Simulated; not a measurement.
# CsSnI3: response to strain

Take CsSnI$_{3}$ in the cubic perovskite structure (space group Pm-3m, No. 221; a = 6.2712 Å) as the base. Axes: x, y, z lie along the cube axes.

Strains are applied to the cell and any free atomic positions relax; under biaxial strain the out-of-plane vector relaxes too; under stress the whole cell relaxes.

Levels (PAW, earlier PAW set): PBE (420 eV, scalar-relativistic without spin-orbit coupling); r2SCAN (500 eV, no SOC).

The base cell above is that of PBE; each level relaxes its own structures. The PBE base keeps a residual pressure of about 0.11 GPa (r2SCAN: close to zero), so it is slightly too small. This shifts the PBE energies of cases that change the volume, and small differences between the levels in the low-energy rows are not meaningful.

Notes on the quantities. energy relative to the base: free energy F.

| case | energy relative to the base, PBE | energy relative to the base, r2SCAN |
|---|---|---|
| biaxial strain −1.65 %, plane normal [001], relaxed out of plane | +4.5 meV/atom | +4.0 meV/atom |
| biaxial strain −0.17 %, plane normal [001], relaxed out of plane | +0.1 meV/atom | 0.0 meV/atom |
| biaxial strain +1.55 %, plane normal [111], relaxed out of plane | +0.9 meV/atom | +1.6 meV/atom |
| isotropic strain −5.83 % | +98 meV/atom | +99 meV/atom |
| tensor shear ε_xy = −3.72 % | +3.8 meV/atom | +4.5 meV/atom |
| uniaxial stress, 0.5 GPa tension along x | +1.1 meV/atom | +1.0 meV/atom |
| tensor shear ε_yz = −1.15 % | +0.4 meV/atom | +0.4 meV/atom |
| uniaxial stress, 2 GPa tension along z | +42 meV/atom | +26 meV/atom |

The two levels differ by at most about 16 meV/atom. Near ties aside, they put the cases in the same order.

The mesh was chosen for an insulator and is coarse for the gapless case. Stability under load was not tested beyond the relaxation. The final runs are not spin-polarised. Many cubic perovskites are stable only at high temperature; tilts and polar distortions were not tested.
